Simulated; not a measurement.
The reference is Hf in the hcp (Mg type) structure (space group P6_3/mmc, No. 194; a = 3.2041 Å, c = 5.0689 Å). Axes: x lies along a and z along c of the hexagonal cell.

Level of theory: Kohn–Sham DFT with the PBE functional, run with PAW and 420 eV plane waves, spin-orbit coupling left out, earlier PAW set.

Base values:

- Shortest interatomic distance: 3.138 Å

Modification: a free-standing slab of 4 layers (4 atoms, 1 a layer) is cut normal to the z axis, with 15 Å of vacuum and the in-plane cell held at bulk.

Q: Predict the new shortest interatomic distance.

A: The shortest interatomic distance shrinks by 0.141 Å, from 3.138 Å to 2.997 Å.

Q: How does this affect the excess energy per area of both faces?

A: The excess energy per area of both faces (slab less bulk energy over the cell's area: twice a surface energy) is 3.4 J/m² (uncertain by up to 0.07 J/m²).

Q: Estimate the effect on the change of the spacing d12 from its bulk value of 2.534 Å.

A: The change of the spacing d12 from its bulk value of 2.534 Å amounts to -7.0 %.

Q: How does this affect the change of the spacing d23 from its bulk value of 2.534 Å?

A: The change of the spacing d23 from its bulk value of 2.534 Å comes out as +5.4 %.

The excess energy carries the mismatch between the slab's and the bulk's meshes. Whether these cells are dynamically stable was not tested. All final runs are without spin polarisation.
